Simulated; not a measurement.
**Point defect Ta interstitial in metastable TaN (P-6m2)**

These are PBE, PAW (plane waves to 420 eV) values and carry that method's errors. Cell and caveats: 96-site cell; 4×4×3 shifted k-points; start: void with 3N nearest; no spin–orbit coupling; not converged in cell size; the relaxation kept the symmetry of the starting site; relaxed from one start, so a lower configuration may exist; flagged in the runs: a host that isn't quite at rest in this cell.

Neighbours after relaxation, in Å: of the Ta atom: N 2.01, N 2.02, N 2.02.

Formation energies E_f are those of the neutral cell. Chemical conditions: N-rich (Δμ(Ta) = -1.51 eV, bounded by Ta3N5 (Cmcm); only phases computed here count, gases as isolated molecules at 0 K); Ta-rich (Δμ(Ta) = -0.47 eV, bounded by Ta2N (P-31m); only phases computed here count, gases as isolated molecules at 0 K). Reference phases: Ta: bcc Ta.

The name describes the start; the neighbours show where the added atom ended.

| charge | moment (μB) | largest move off a lattice site (Å) | E_f, N-rich (eV) | E_f, Ta-rich (eV) |
|---|---|---|---|---|
| 0 | not spin-polarised | 0.32 | 17.59 | 16.55 |

Flagged in the runs: a host that isn't quite at rest in this cell.
